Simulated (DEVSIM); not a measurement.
System: Au/Ta2O5/p-Ge capacitor, at 300 K.

| layer (left to right) | material | thickness (nm) | Na (cm⁻³) |
|---|---|---|---|
| 1 | Ta2O5 | 6.60 | - |
| 2 | Ge | 1600 | 1.3e17 |

Metal gate on the left, work function 5.1 eV. Fixed charge at the semiconductor interface 5.8e12 cm⁻² (in units of +e); no interface traps.

The device is made up for the run: typed textbook-type constants, with dimensions and the other settings drawn at random. Values at 300 K.

```csv
parameter,Ta2O5,Ge
gap (eV),4.4,0.664
affinity (eV),3.3,4
permittivity,24,16
Nc (cm⁻³),-,1.04e19
Nv (cm⁻³),-,6e18
```

DEVSIM, 1D Poisson equation in equilibrium, Boltzmann statistics, complete ionisation; no quantum confinement or tunnelling. Metal contacts follow the ideal Schottky-Mott rule: no Fermi-level pinning, no interface dipoles.

Problem. Tabulate band edges, carrier densities and field at 0.8 V on the gate.

Solution. Energies count from the Fermi level of the right contact; mesh points crowd at the junctions.

```json
[
 {"x (μm)": "0.000", "Ec (eV)": "1.000", "Ev (eV)": "-3.400", "n (cm⁻³)": "< 1e2", "p (cm⁻³)": "< 1e2", "field (V/cm)": "-350000"},
 {"x (μm)": "0.001053", "Ec (eV)": "0.963", "Ev (eV)": "-3.437", "n (cm⁻³)": "< 1e2", "p (cm⁻³)": "< 1e2", "field (V/cm)": "-350000"},
 {"x (μm)": "0.002713", "Ec (eV)": "0.906", "Ev (eV)": "-3.494", "n (cm⁻³)": "< 1e2", "p (cm⁻³)": "< 1e2", "field (V/cm)": "-350000"},
 {"x (μm)": "0.004724", "Ec (eV)": "0.836", "Ev (eV)": "-3.564", "n (cm⁻³)": "< 1e2", "p (cm⁻³)": "< 1e2", "field (V/cm)": "-350000"},
 {"x (μm)": "0.006408", "Ec (eV)": "0.777", "Ev (eV)": "-3.623", "n (cm⁻³)": "< 1e2", "p (cm⁻³)": "< 1e2", "field (V/cm)": "-350000"},
 {"x (μm)": "0.007435", "Ec (eV)": "0.081", "Ev (eV)": "-0.583", "n (cm⁻³)": "4.6e17", "p (cm⁻³)": "9.6e8", "field (V/cm)": "130000"},
 {"x (μm)": "0.009503", "Ec (eV)": "0.106", "Ev (eV)": "-0.558", "n (cm⁻³)": "1.7e17", "p (cm⁻³)": "2.5e9", "field (V/cm)": "120000"},
 {"x (μm)": "0.01593", "Ec (eV)": "0.176", "Ev (eV)": "-0.488", "n (cm⁻³)": "1.1e16", "p (cm⁻³)": "3.9e10", "field (V/cm)": "100000"},
 {"x (μm)": "0.02679", "Ec (eV)": "0.280", "Ev (eV)": "-0.384", "n (cm⁻³)": "2.1e14", "p (cm⁻³)": "2.1e12", "field (V/cm)": "87000"},
 {"x (μm)": "0.04891", "Ec (eV)": "0.437", "Ev (eV)": "-0.227", "n (cm⁻³)": "4.7e11", "p (cm⁻³)": "9.3e14", "field (V/cm)": "55000"},
 {"x (μm)": "0.09393", "Ec (eV)": "0.556", "Ev (eV)": "-0.108", "n (cm⁻³)": "4.8e9", "p (cm⁻³)": "9.2e16", "field (V/cm)": "6400"},
 {"x (μm)": "0.2416", "Ec (eV)": "0.565", "Ev (eV)": "-0.099", "n (cm⁻³)": "3.4e9", "p (cm⁻³)": "1.3e17", "field (V/cm)": "≈ 0"},
 {"x (μm)": "0.4863", "Ec (eV)": "0.565", "Ev (eV)": "-0.099", "n (cm⁻³)": "3.4e9", "p (cm⁻³)": "1.3e17", "field (V/cm)": "≈ 0"},
 {"x (μm)": "0.9314", "Ec (eV)": "0.565", "Ev (eV)": "-0.099", "n (cm⁻³)": "3.4e9", "p (cm⁻³)": "1.3e17", "field (V/cm)": "≈ 0"},
 {"x (μm)": "1.346", "Ec (eV)": "0.565", "Ev (eV)": "-0.099", "n (cm⁻³)": "3.4e9", "p (cm⁻³)": "1.3e17", "field (V/cm)": "≈ 0"},
 {"x (μm)": "1.479", "Ec (eV)": "0.565", "Ev (eV)": "-0.099", "n (cm⁻³)": "3.4e9", "p (cm⁻³)": "1.3e17", "field (V/cm)": "≈ 0"},
 {"x (μm)": "1.544", "Ec (eV)": "0.565", "Ev (eV)": "-0.099", "n (cm⁻³)": "3.4e9", "p (cm⁻³)": "1.3e17", "field (V/cm)": "≈ 0"},
 {"x (μm)": "1.577", "Ec (eV)": "0.565", "Ev (eV)": "-0.099", "n (cm⁻³)": "3.4e9", "p (cm⁻³)": "1.3e17", "field (V/cm)": "≈ 0"},
 {"x (μm)": "1.596", "Ec (eV)": "0.565", "Ev (eV)": "-0.099", "n (cm⁻³)": "3.4e9", "p (cm⁻³)": "1.3e17", "field (V/cm)": "≈ 0"},
 {"x (μm)": "1.602", "Ec (eV)": "0.565", "Ev (eV)": "-0.099", "n (cm⁻³)": "3.4e9", "p (cm⁻³)": "1.3e17", "field (V/cm)": "≈ 0"},
 {"x (μm)": "1.605", "Ec (eV)": "0.565", "Ev (eV)": "-0.099", "n (cm⁻³)": "3.4e9", "p (cm⁻³)": "1.3e17", "field (V/cm)": "≈ 0"},
 {"x (μm)": "1.607", "Ec (eV)": "0.565", "Ev (eV)": "-0.099", "n (cm⁻³)": "3.4e9", "p (cm⁻³)": "1.3e17", "field (V/cm)": "≈ 0"}
]
```
